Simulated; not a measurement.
Input and output of a self-consistent single point for GaAgSe₂ (I-42d, 8 atoms in the cell) (unnamed code).

Method: PBE (plane waves, PAW; the unnamed code).

The change in words: lattice scaled by 0.97. Reference geometry:
```
GaAgSe2
1.0
   -2.99605     2.99605     5.44150
    2.99605    -2.99605     5.44150
    2.99605     2.99605    -5.44150
Ag Ga Se
2 2 4
Direct
  0.00000   0.00000   0.00000
  0.75000   0.25000   0.50000
  0.50000   0.50000   0.00000
  0.25000   0.75000   0.50000
  0.37500   0.41330   0.53830
  0.58670   0.12500   0.96170
  0.87500   0.83670   0.46170
  0.16330   0.62500   0.03830
```

Reference input (self-consistent single point, DFT, PBE, plane waves, default PAW files): kpoints.mp_grid.grid = 4 4 4; hamiltonian.xc = pbe; hamiltonian.pseudopotentials = {kind: paw} (the program's default PAW files); scf.occupations.method = gaussian; scf.occupations.width = 0.1 eV. This run's input differs from it in these lines:

Unnamed-code input:
```diff
@@ -2,14 +2,14 @@
   lattice:
-    - [-2.99605000, 2.99605000, 5.44150000]
-    - [2.99605000, -2.99605000, 5.44150000]
-    - [2.99605000, 2.99605000, -5.44150000]
+    - [-2.90616800, 2.90616800, 5.27825500]
+    - [2.90616800, -2.90616800, 5.27825500]
+    - [2.90616800, 2.90616800, -5.27825500]
   atoms:
     - { symbol: Ag, position_ang: [0.00000000, 0.00000000, 0.00000000] }
-    - { symbol: Ag, position_ang: [0.00000000, 2.99605000, 2.72075000] }
-    - { symbol: Ga, position_ang: [0.00000000, 0.00000000, 5.44150000] }
-    - { symbol: Ga, position_ang: [2.99605000, 0.00000000, 2.72075000] }
-    - { symbol: Se, position_ang: [1.72752243, 1.49802500, 1.36037500] }
-    - { symbol: Se, position_ang: [1.49802500, 4.26457757, -1.36037500] }
-    - { symbol: Se, position_ang: [1.26852757, 1.49802500, 6.80187500] }
-    - { symbol: Se, position_ang: [1.49802500, -1.26852757, 4.08112500] }
+    - { symbol: Ag, position_ang: [0.00000000, 2.90616800, 2.63912750] }
+    - { symbol: Ga, position_ang: [0.00000000, 0.00000000, 5.27825500] }
+    - { symbol: Ga, position_ang: [2.90616800, 0.00000000, 2.63912750] }
+    - { symbol: Se, position_ang: [1.67569647, 1.45308400, 1.31956375] }
+    - { symbol: Se, position_ang: [1.45308400, 4.13663953, -1.31956375] }
+    - { symbol: Se, position_ang: [1.23047153, 1.45308400, 6.59781875] }
+    - { symbol: Se, position_ang: [1.45308400, -1.23047153, 3.95869125] }
 kpoints:
```

Output (repeated stretches shortened):

```
SCF iter   1: F=—  HF=-44626.181648 eV  |F-HF|=—  |Δ(HF+E_count)|=         —  Δρ=6.84e-4  dr2=6.13e-4  ethr=1.77e-3  ⟨swp⟩=5.4  Hψ=3246  notcnv=0  defer=10
all-band conjugate gradients solve this SCF's bands
preconditioner: auto → Resta (q_TF=auto, 2.582 Å⁻¹)
SCF iter   2: F=—  HF=-44626.185587 eV  |F-HF|=—  |Δ(HF+E_count)|=   3.94e-3  Δρ=4.07e-4  dr2=2.36e-4  ethr=4.79e-7  ⟨swp⟩=3.0  Hψ=2251  notcnv=0  defer=13
   [... lines left out ...]
SCF iter   4: F=—  HF=-44626.185779 eV  |F-HF|=—  |Δ(HF+E_count)|=   1.11e-4  Δρ=4.17e-5  dr2=2.19e-6  ethr=2.78e-8  ⟨swp⟩=2.1  Hψ=1376  notcnv=0  defer=13
SCF iter   5: F=—  HF=-44626.185781 eV  |F-HF|=—  |Δ(HF+E_count)|=   1.67e-6  Δρ=1.89e-5  dr2=4.90e-7  ethr=1.71e-9  ⟨swp⟩=2.0  Hψ=1377  notcnv=0  defer=13
SCF iter   6: F=—  HF=-44626.185782 eV  |F-HF|=—  |Δ(HF+E_count)|=   4.96e-7  Δρ=1.21e-5  dr2=2.39e-7  ethr=3.83e-10  ⟨swp⟩=2.0  Hψ=1688  notcnv=0  defer=13
SCF iter   7: F=-44626.185782 eV  HF=-44626.185782 eV  |F-HF|=1.22e-8  |Δ(HF+E_count)|=   1.53e-8  Δρ=3.56e-6  dr2=2.03e-8  ethr=7.81e-11  ⟨swp⟩=7.8  Hψ=4540  notcnv=0
SCF 1 converged in 7 iterations: F = -44626.185782 eV  dr2 = 2.03e-8
Free energy (F): -44626.185782 eV
Internal energy: -44626.185782 eV  (E = F + TS)
E sigma→0 (E₀):  -44626.185782 eV
Fermi energy:    9.848101 eV
--- Forces (eV/Å), atoms counted from 1 ---
  atom   1  Ag     0.00000000     0.00000000    -0.00000000
  atom   2  Ag     0.00000000    -0.00000000    -0.00000000
  atom   3  Ga     0.00000000    -0.00000000     0.00000000
  atom   4  Ga     0.00000000     0.00000000     0.00000000
  atom   5  Se    -0.90013427     0.00000000    -0.00000000
  atom   6  Se    -0.00000000     0.90013427    -0.00000000
  atom   7  Se     0.90013427     0.00000000    -0.00000000
  atom   8  Se    -0.00000000    -0.90013427    -0.00000000
--- Stress (GPa, compression-positive) ---
       11.091018       0.000000       0.000000
        0.000000      11.091018      -0.000000
       -0.000000      -0.000000      10.546263
  P = ⅓ Tr σ = 10.9094 GPa (109.094 kbar)
  The stress holds the Pulay correction. Without it, at fixed plane waves, as pw.x and ABINIT print it: P = 10.8706 GPa
```

The run converged in 7 iterations. Against the reference run the free energy rises by 91.4 meV/atom, the pressure goes from 3.43 to 10.91 GPa, the largest force goes from 0.575 to 0.900 eV/Å and the gap on the mesh goes from 0.528 to 0.851 eV.

The starting cell comes from a database of published, mostly measured structures (it also holds non-ambient and calculated ones), without a prior relaxation at this level. For this run, on top of that: lattice scaled by 0.97. The unnamed code's pressure includes its estimate of the finite-basis (Pulay) stress.
